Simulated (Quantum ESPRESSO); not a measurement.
## Quantum ESPRESSO run on AgGaS2 (I-42d, 8 atoms in the cell): self-consistent single point

Computed with PBE, PseudoDojo standard norm-conserving (PBE) pseudopotentials (plane waves; Quantum ESPRESSO).

Input as run:

```fortran
&CONTROL
    calculation = 'scf'
    prefix = 'scf'
    outdir = './tmp'
    pseudo_dir = './'
    tprnfor = .true.
    tstress = .true.
/
&SYSTEM
    ibrav = 0
    celldm(1) = 12.6820019264
    nat = 8
    ntyp = 3
    ecutwfc = 85
    occupations = 'smearing'
    smearing = 'fd'
    degauss = 0.00147
/
&ELECTRONS
    conv_thr = 1.0d-9
    mixing_beta = 0.4
/
ATOMIC_SPECIES
Ga    69.7230  Ga.upf
Ag   107.8682  Ag.upf
S     32.0600  S.upf
ATOMIC_POSITIONS {crystal}
Ga    0.5000000000    0.5000000000    0.0000000000
Ga    0.2500000000    0.7500000000    0.5000000000
Ag    0.0000000000    0.0000000000    0.0000000000
Ag    0.7500000000    0.2500000000    0.5000000000
S     0.8750000000    0.8350000000    0.4600000000
S     0.1650000000    0.6250000000    0.0400000000
S     0.3750000000    0.4150000000    0.5400000000
S     0.5850000000    0.1250000000    0.9600000000
K_POINTS {automatic}
4 4 4  0 0 0
CELL_PARAMETERS {alat}
  -0.4386285824     0.4386285824     0.7843531943
   0.4386285824    -0.4386285824     0.7843531943
   0.4386285824     0.4386285824    -0.7843531943
```

Log, with long lists cut:

```
     Message from routine setup:
     using ibrav=0 with symmetry is DISCOURAGED, use correct ibrav instead
     G-vector sticks info
     --------------------
     sticks:   dense  smooth     PW     G-vecs:    dense   smooth      PW
     Sum        4245    4245   1267               130447   130447   21319

     bravais-lattice index     =            0
     lattice parameter (alat)  =      12.6820  a.u.
     unit-cell volume          =    1231.2010 (a.u.)^3
     number of atoms/cell      =            8
     number of atomic types    =            3
     number of electrons       =        88.00
     number of Kohn-Sham states=           53
     kinetic-energy cutoff     =      85.0000  Ry
     charge density cutoff     =     340.0000  Ry
     scf convergence threshold =      1.0E-09
     mixing beta               =       0.4000
     number of iterations used =            8  plain     mixing
     Exchange-correlation= PBE
                           (   1   4   3   4   0   0   0)

     crystal axes: (cart. coord. in units of alat)
               a(1) = (  -0.438629   0.438629   0.784353 )
               a(2) = (   0.438629  -0.438629   0.784353 )
               a(3) = (   0.438629   0.438629  -0.784353 )

     reciprocal axes: (cart. coord. in units 2 pi/alat)
               b(1) = (  0.000000  1.139917  0.637468 )
               b(2) = (  1.139917  0.000000  0.637468 )
               b(3) = (  1.139917  1.139917  0.000000 )

     ./Ga.upf
     Pseudo is Norm-conserving + core correction, Zval = 13.0
     Using radial grid of 1902 points,  6 beta functions with:

     ./Ag.upf
     Pseudo is Norm-conserving + core correction, Zval = 19.0
     Using radial grid of 1538 points,  6 beta functions with:

     ./S.upf
     Pseudo is Norm-conserving + core correction, Zval =  6.0
     Using radial grid of 1148 points,  6 beta functions with:

     atomic species   valence    mass     pseudopotential
     Ga               13.00    69.72300     Ga( 1.00)
     Ag               19.00   107.86820     Ag( 1.00)
     S                 6.00    32.06000     S ( 1.00)

      8 Sym. Ops. (no inversion) found ( 4 have fractional translation)

   Cartesian axes

     site n.     atom                  positions (alat units)
         1        Ga     tau(   1) = (   0.0000000   0.0000000   0.7843532  )
         2        Ga     tau(   2) = (   0.4386286   0.0000000   0.3921766  )
         3        Ag     tau(   3) = (   0.0000000   0.0000000   0.0000000  )
         4        Ag     tau(   4) = (   0.0000000   0.4386286   0.3921766  )
         5        S      tau(   5) = (   0.1842240   0.2193143   0.9804415  )
         6        S      tau(   6) = (   0.2193143  -0.1842240   0.5882649  )
         7        S      tau(   7) = (   0.2544046   0.2193143   0.1960883  )
         8        S      tau(   8) = (   0.2193143   0.6228526  -0.1960883  )

     number of k points=    13  Fermi-Dirac smearing, width (Ry)=  0.0015
                       cart. coord. in units 2pi/alat
        k(    1) = (   0.0000000   0.0000000   0.0000000), wk =   0.0312500
        k(    2) = (   0.2849791   0.2849791   0.0000000), wk =   0.1250000
        k(    3) = (  -0.5699583  -0.5699583   0.0000000), wk =   0.0625000
   [... 10 lines left out ...]

     Dense  grid:   130447 G-vectors     FFT dimensions: (  80,  80,  80)

     Initial potential from superposition of free atoms

     starting charge      87.9936, renormalised to      88.0000

     Self-consistent Calculation

     iteration #  1     ecut=    85.00 Ry     beta= 0.40
     Davidson diagonalization with overlap
     ethr =  1.00E-02,  avg # of iterations =  5.1

     Threshold (ethr) on eigenvalues was too large:
     Diagonalizing with lowered threshold

     Davidson diagonalization with overlap
     ethr =  3.79E-04,  avg # of iterations =  2.2

     total energy              =   -1014.22502937 Ry
     estimated scf accuracy    <       0.34366639 Ry

     iteration #  2     ecut=    85.00 Ry     beta= 0.40
     Davidson diagonalization with overlap
     ethr =  3.91E-04,  avg # of iterations =  2.8

     total energy              =   -1014.29138275 Ry
     estimated scf accuracy    <       0.02902520 Ry

     iteration #  3     ecut=    85.00 Ry     beta= 0.40
     Davidson diagonalization with overlap
     ethr =  3.30E-05,  avg # of iterations =  7.2

     total energy              =   -1014.29406273 Ry
     estimated scf accuracy    <       0.00736843 Ry

   [... 5 blocks of this kind left out ...]

     iteration #  9     ecut=    85.00 Ry     beta= 0.40
     Davidson diagonalization with overlap
     ethr =  4.04E-11,  avg # of iterations =  3.9

     total energy              =   -1014.29444097 Ry
     estimated scf accuracy    <          6.7E-09 Ry

     iteration # 10     ecut=    85.00 Ry     beta= 0.40
     Davidson diagonalization with overlap
     ethr =  7.67E-12,  avg # of iterations =  2.0

     End of self-consistent calculation

          k = 0.0000 0.0000 0.0000 ( 16361 PWs)   bands (ev):

   -83.5367 -83.5366 -47.0664 -47.0653 -47.0303 -47.0303 -47.0297 -47.0297
    -8.1779  -8.1716  -8.1716  -8.0252  -8.0079  -8.0079  -7.9562  -7.9460
    -7.9426  -7.9297  -6.7080  -5.1910  -5.1910  -5.1121  -0.4446   1.7924
     2.4823   2.5548   2.6879   2.6879   3.0634   3.2374   3.2374   3.4479
     3.7698   3.7698   4.0024   4.1193   4.5349   4.6236   5.0517   5.0517
     5.1975   6.4035   6.4035   6.6883   7.5727   9.6285  10.0635  11.1676
    11.6853  11.6853  12.1218  12.3397  12.3852

          k = 0.2850 0.2850 0.0000 ( 16331 PWs)   bands (ev):

   -83.5367 -83.5367 -47.0662 -47.0654 -47.0302 -47.0302 -47.0298 -47.0298
    -8.1794  -8.1759  -8.1538  -8.0429  -8.0224  -8.0113  -7.9525  -7.9434
    -7.9434  -7.9319  -6.4522  -5.4238  -5.2673  -5.1564  -0.1614   1.2014
     2.3894   2.5521   2.6773   2.9783   3.1988   3.3410   3.3921   3.5499
     3.7110   3.8793   4.0834   4.3005   4.3412   4.4188   5.0098   5.1505
     5.4872   5.6954   6.2551   6.2742   8.9200   9.9485  10.4885  10.7007
    11.5760  11.8960  12.1831  12.5620  12.6060

   [... 11 blocks of this kind left out ...]

     the Fermi energy is     7.1194 ev

!    total energy              =   -1014.29444097 Ry
     estimated scf accuracy    <          2.6E-10 Ry
     smearing contrib. (-TS)   =      -0.00000000 Ry
     internal energy E=F+TS    =   -1014.29444097 Ry

     The total energy is F=E-TS. E is the sum of the following terms:
     one-electron contribution =    -575.19133746 Ry
     hartree contribution      =     331.06602411 Ry
     xc contribution           =    -201.52255670 Ry
     ewald contribution        =    -568.64657092 Ry

     convergence has been achieved in  10 iterations

     Forces acting on atoms (cartesian axes, Ry/au):

     atom    1 type  1   force =    -0.00000000    0.00000000   -0.00000000
     atom    2 type  1   force =    -0.00000000    0.00000000    0.00000000
     atom    3 type  2   force =     0.00000000    0.00000000    0.00000000
     atom    4 type  2   force =    -0.00000000   -0.00000000    0.00000000
     atom    5 type  3   force =     0.00309584   -0.00000000    0.00000000
     atom    6 type  3   force =     0.00000000   -0.00309584    0.00000000
     atom    7 type  3   force =    -0.00309584    0.00000000    0.00000000
     atom    8 type  3   force =     0.00000000    0.00309584    0.00000000

     Total force =     0.006192     Total SCF correction =     0.000004

          total   stress  (Ry/bohr**3)                   (kbar)     P=      -16.00
  -0.00012483   0.00000000   0.00000000          -18.36        0.00        0.00
   0.00000000  -0.00012483   0.00000000            0.00      -18.36        0.00
   0.00000000   0.00000000  -0.00007659            0.00        0.00      -11.27

   JOB DONE.
```

The run converged in 10 iterations.

The starting cell has typed, rounded lattice constants, without a prior relaxation at this level. Its lattice was rescaled by a random factor within 2.5 % of one.

Cost on one core of a shared machine: roughly 4 min.
